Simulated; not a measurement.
Results of PBE-D3(BJ) (plane waves, PAW) for ZrCl2 (R3m, No. 160).

Numerical settings: plane-wave cutoff 500 eV, 10×10×10 k mesh, Fermi–Dirac smearing 0.05 eV, scalar-relativistic PAW data made under PBE.

Computed at the level's own relaxed cell.

Task: Predict the volume per atom, lattice parameter a and c axis length.

Result: 
- volume per atom: 21.15 Å³/atom
- lattice parameter a: 3.375 Å
- c axis length: 19.295 Å

The program is a first-principles code.
